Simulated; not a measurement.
Consider the following.

End structure of Sn on a Ag site (surface) in a 3x3 cell of the 1x1 (111) surface of fcc Ag:

```xyz
36
Lattice="8.8001 0.0000 0.0000 -4.4001 7.6212 0.0000 0.0000 0.0000 26.5000" Properties=species:S:1:pos:R:3 pbc="T T T"
Ag     0.0000     1.6936     9.6916
Ag    -1.4667     4.2340     9.6916
Ag    -2.9334     6.7744     9.6916
Ag     2.9334     1.6936     9.6916
Ag     1.4667     4.2340     9.6916
Ag     0.0000     6.7744     9.6916
Ag     5.8668     1.6936     9.6916
Ag     4.4001     4.2340     9.6916
Ag     2.9334     6.7744     9.6916
Ag     1.4707     0.8445    12.0682
Ag     0.0000     3.3918    12.0682
Ag    -1.4648     5.9287    12.0775
Ag     4.4001     0.8446    12.0775
Ag     2.9344     3.3877    12.0769
Ag     1.4648     5.9287    12.0775
Ag     7.3294     0.8445    12.0682
Ag     5.8658     3.3877    12.0769
Ag     4.4001     5.9264    12.0769
Ag     0.0000     0.0091    14.4408
Ag    -1.4588     2.5358    14.4408
Ag    -2.9330     5.0810    14.4405
Ag     2.9348    -0.0008    14.4446
Ag     1.4588     2.5358    14.4408
Ag     0.0000     5.0824    14.4446
Ag     5.8654    -0.0008    14.4446
Ag     4.4001     2.5400    14.4405
Ag     2.9330     5.0810    14.4405
Sn     0.0000     1.6936    17.0053
Ag    -1.4795     4.2530    16.8314
Ag    -2.9234     6.7538    16.8314
Ag     2.9562     1.6952    16.8314
Ag     1.4795     4.2530    16.8314
Ag     0.0000     6.7744    16.8241
Ag     5.8439     1.6952    16.8314
Ag     4.4001     4.2340    16.8146
Ag     2.9234     6.7538    16.8314
```

Slab: 36 atoms, 7.1 Å thick at the start (thin: gaps and levels are the slab's own); k 4x4x1, smearing 0.1 eV, dipole-corrected; 9 atoms held, the rest relaxed; held to the start's symmetry, so lower structures may exist; no spin, no spin-orbit, no U.

Task: What is the computed change of the step from the bottom to the top vacuum level, against the clean slab (unnamed code with PBE)?

Result: 0.010 eV

Task: Predict the formation energy against fcc Ag, beta tin from PBE.

Result: -0.31 eV

Task: Predict the work function of the top face from PBE.

Result: 4.42 eV
